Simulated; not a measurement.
Start from Li$_{2}$O$_{2}$ (space group P6_3/mmc, No. 194; a = 3.123 Å, c = 7.565 Å; with O–O pairs, as in a peroxide).

Levels (PAW): PBEsol (420 eV, without spin-orbit coupling); HSE06 (420 eV, no spin-orbit coupling).

Its gap is 2.20 eV with PBEsol and 4.51 eV with HSE06.

Perturbation: cell and atoms relaxed at a pressure of 5 GPa.

With PBEsol the gap becomes 2.28 eV.

### Question
If the HSE06 correction stayed the same, what would the HSE06 gap be, and what does the HSE06 run give?

### Answer
A rigid correction of +2.31 eV gives 4.59 eV. The HSE06 run gives 4.63 eV, so the correction itself changes by +0.04 eV.

Single points use the geometry relaxed with PBEsol. The hybrid gap comes from the SCF mesh plus the semilocal run's edge points and a few special points and is an upper bound. Load acts through the strain it causes; cell and atoms are relaxed under it. No phonon test of stability was made. No other phases were tried under pressure.
